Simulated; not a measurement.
Consider KNbO3 in the cubic perovskite structure (space group Pm-3m, No. 221; a = 3.996 Å).

Perturbation: hydrostatic tension (pressure −2 GPa).

Computed with r2SCAN (plane waves to 500 eV, PAW, spin-orbit coupling left out).

Base, band edges from the VBM (valence, conduction): M -0.04, 4.60; R 0.00, 5.79; X -0.89, 2.06; Γ -0.68, 1.95 eV.

**Question.** Give the band edges at the high-symmetry points of the new zone, measured from its valence-band maximum.

**Answer.** 
```json
[
 {"point": "Γ", "valence edge (eV)": "-0.68", "conduction edge (eV)": "1.92"},
 {"point": "X", "valence edge (eV)": "-0.88", "conduction edge (eV)": "2.03"},
 {"point": "M", "valence edge (eV)": "-0.04", "conduction edge (eV)": "4.53"},
 {"point": "R", "valence edge (eV)": "0.00", "conduction edge (eV)": "5.70"}
]
```

The gap is 1.92 eV, indirect, R → Γ.

Load acts through the strain it causes; cell and atoms are relaxed under it. Stability against distortions was not tested. Many cubic perovskites are stable only at high temperature; tilts and polar distortions were not tested. This is not the structure that KNbO3 has at room temperature and ambient pressure.

The program is a code for electronic structure.
